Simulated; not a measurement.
Functionals compared on the (100) surface of silicon, ideal bulk-terminated 1x1 (bottom of the slab: dihydride, held), in the program (plane waves, PAW). The structure was relaxed with PBE; the other rows are single points on it. Cutoff 420 eV (500 eV for r2SCAN).

Set-up: 10 atoms, 10.5 Å thick at the start with caps and adatoms (thin: gaps and levels are the slab's own); mesh 7x7x1; 0.025 eV smearing; dipole correction on; 4 atoms held, the rest relaxed; held to the start's symmetry, so lower structures may exist; no spin (in PBE a spin-polarised start ends no clearly lower), no spin-orbit, no U. The slab shows no gap on its mesh. In PBE it lies 0.86 eV a 1x1 cell over the lowest computed structure of the same composition (c(4x2) alternately buckled dimers). These notes are the PBE run's.

```csv
functional,work function of the top face (eV),rough cost of the single point
PBE,5.36,–
r2SCAN,…,very roughly 40 core-seconds
```

Question: What belongs in the gaps?

Answer: 
- r2SCAN, work function of the top face (eV): 5.55

The program is a code for electronic structure.
